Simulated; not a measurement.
Data:

End structure of the (110) surface of zinc-blende GaN (a metastable polymorph) in its 1x1 cell (cut with top plane Ga + N, bottom plane Ga + N):

```yaml
crystal:
  lattice:
    - [3.21632, 0.00000, 0.00000]
    - [0.00000, 4.54857, 0.00000]
    - [0.00000, 0.00000, 27.50000]
  atoms:
    - { symbol: Ga, position: [0.50000, 0.54116, 0.36145] }
    - { symbol: N, position: [0.00000, 0.74075, 0.35266] }
    - { symbol: Ga, position: [0.00000, 0.99432, 0.41035] }
    - { symbol: N, position: [0.50000, 0.23898, 0.41179] }
    - { symbol: Ga, position: [0.50000, 0.49220, 0.47148] }
    - { symbol: N, position: [0.00000, 0.74258, 0.47052] }
    - { symbol: Ga, position: [0.00000, 0.99220, 0.52852] }
    - { symbol: N, position: [0.50000, 0.24258, 0.52948] }
    - { symbol: Ga, position: [0.50000, 0.49432, 0.58965] }
    - { symbol: N, position: [0.00000, 0.73898, 0.58821] }
    - { symbol: Ga, position: [0.00000, 0.04116, 0.63855] }
    - { symbol: N, position: [0.50000, 0.24075, 0.64734] }
```

Set-up: 12 atoms, Ga6N6, 8.0 Å thick at the start (thin: gaps and levels are the slab's own); mesh 6x4x1; 0.025 eV smearing; dipole correction on; all atoms relaxed; symmetry of the start imposed; no spin, no spin-orbit, no U.

Q: Predict the highest filled level below the top vacuum level from the program with PBE.

A: 5.79 eV

Q: Estimate the gap of the slab on its k-mesh that PBE returns for this input.

A: 1.50 eV
